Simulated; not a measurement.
Structure of amorphous zirconia (Zr40O80) (periodic cell): The frame is taken from the quench, at a set temperature of 300 K (mean kinetic temperature of the stretch 327 K), run with the CHGNet potential and a short-range wall. O atoms were pushed apart under 1.9 Å during the dynamics, to hinder bonds among them. The volume is set by the preparation, not predicted. It is a model cell: composition and starting density were chosen by hand, and all elements were melted together. The stretch lasted under a few ps.

```
ZrO2
1.0
   11.54053     0.00000     0.00000
    0.00000    11.54053     0.00000
    0.00000     0.00000    11.54053
Zr O
40 80
Direct
  0.29889   0.80384   0.66055
  0.56507   0.30441   0.96216
  0.12457   0.75382   0.95294
  0.40014   0.04311   0.78099
  0.93602   0.07070   0.57116
  0.21923   0.71296   0.23565
  0.56828   0.63633   0.26339
  0.81536   0.46202   0.14271
  0.62388   0.56665   0.85063
  0.24649   0.95498   0.10904
  0.42886   0.33145   0.68323
  0.15680   0.35857   0.33970
  0.83973   0.75367   0.09270
  0.58556   0.82263   0.64845
  0.41473   0.86834   0.40389
  0.99840   0.91563   0.31459
  0.19873   0.54534   0.77410
  0.75507   0.59529   0.57470
  0.76829   0.02863   0.14451
  0.91104   0.48931   0.83664
  0.96507   0.62485   0.32472
  0.23342   0.06995   0.53514
  0.50504   0.11744   0.20661
  0.10139   0.32201   0.61370
  0.58052   0.11658   0.49705
  0.39257   0.35360   0.24617
  0.73302   0.88232   0.39946
  0.50144   0.85075   0.01229
  0.28082   0.25997   0.97744
  0.61498   0.39020   0.43486
  0.76308   0.28310   0.67340
  0.88407   0.31965   0.40059
  0.08639   0.06286   0.82670
  0.40042   0.58722   0.00953
  0.68432   0.03594   0.82071
  0.88472   0.80720   0.78018
  0.37167   0.57758   0.48162
  0.10897   0.49492   0.07443
  0.84216   0.22261   0.95835
  0.05006   0.16896   0.15238
  0.33756   0.45732   0.12006
  0.67973   0.21810   0.83909
  0.01532   0.23089   0.31767
  0.01638   0.17790   0.95617
  0.80281   0.10100   0.69288
  0.54365   0.70011   0.92363
  0.79850   0.05123   0.95713
  0.04287   0.41460   0.46769
  0.71213   0.61280   0.17189
  0.08586   0.13459   0.65124
  0.93406   0.44372   0.27397
  0.52114   0.46772   0.29378
  0.89019   0.91930   0.48627
  0.61098   0.66130   0.70363
  0.26152   0.38972   0.68043
  0.04835   0.45786   0.71753
  0.76508   0.40428   0.52321
  0.71828   0.86676   0.77833
  0.06607   0.58751   0.90669
  0.57909   0.79131   0.34175
  0.19977   0.24271   0.48788
  0.96996   0.95305   0.73114
  0.75648   0.46722   0.73445
  0.73020   0.35768   0.03138
  0.91182   0.91443   0.12621
  0.63649   0.02896   0.29299
  0.23944   0.15949   0.84451
  0.89754   0.30610   0.80569
  0.46233   0.70704   0.13615
  0.37571   0.15515   0.64038
  0.78480   0.58608   0.93417
  0.58689   0.27451   0.58923
  0.54312   0.42207   0.78699
  0.29164   0.87131   0.27299
  0.07115   0.02140   0.45209
  0.43965   0.26076   0.08417
  0.22552   0.12873   0.07036
  0.94718   0.61475   0.13334
  0.24222   0.97403   0.70537
  0.87143   0.17873   0.12453
  0.37500   0.67751   0.33433
  0.74339   0.36628   0.29212
  0.25112   0.62607   0.59503
  0.85059   0.76741   0.28074
  0.94882   0.42399   0.00384
  0.89835   0.61664   0.47737
  0.12374   0.94743   0.94466
  0.63082   0.15532   0.09457
  0.12117   0.81342   0.12209
  0.52680   0.00074   0.90289
  0.11444   0.34099   0.15245
  0.63080   0.57291   0.44517
  0.73174   0.77537   0.54671
  0.74584   0.15845   0.46859
  0.53320   0.46900   0.98565
  0.67210   0.86330   0.07666
  0.47470   0.45312   0.55359
  0.58867   0.93403   0.49713
  0.42885   0.85731   0.75467
  0.42958   0.24667   0.85540
  0.42258   0.99426   0.11872
  0.20010   0.40347   0.93805
  0.84642   0.00442   0.30295
  0.41017   0.05256   0.39858
  0.32206   0.83468   0.99157
  0.10637   0.02184   0.22678
  0.89661   0.64724   0.71387
  0.30448   0.44742   0.38220
  0.55690   0.03816   0.68060
  0.52902   0.24515   0.35356
  0.94249   0.78171   0.94076
  0.17974   0.74069   0.78319
  0.14904   0.54826   0.26689
  0.08516   0.75055   0.35460
  0.27141   0.23716   0.27149
  0.22526   0.63156   0.06277
  0.35847   0.58366   0.84469
  0.44105   0.74447   0.54756
  0.26936   0.89369   0.50972
  0.92968   0.26412   0.56829
```

All values below come from PBE, scalar-relativistic without spin-orbit coupling (plane waves to 420 eV, PAW). Sampling: the zone centre alone; Fermi-Dirac width 0.02 eV; no spin polarisation.

Q: What static pressure (without the ions' kinetic part) does the frame have on this sampling and cutoff?

A: -1.46 GPa

Q: Which atoms bear the largest forces, and how large is the r.m.s. force component?

A: Zr1 (2.39 eV/Å along [-0.85, -0.52, -0.02]), O95 (2.21 eV/Å along [-0.18, 0.74, 0.65]), Zr5 (1.96 eV/Å along [-0.20, -0.93, -0.29]), O120 (1.91 eV/Å along [-0.54, -0.77, 0.35]), Zr4 (1.89 eV/Å along [-0.53, 0.68, -0.51]), Zr23 (1.89 eV/Å along [0.78, -0.21, 0.59]), Zr9 (1.82 eV/Å along [0.78, -0.56, -0.27]), Zr30 (1.81 eV/Å along [-0.58, 0.28, -0.76]). The r.m.s. component is 0.66 eV/Å.
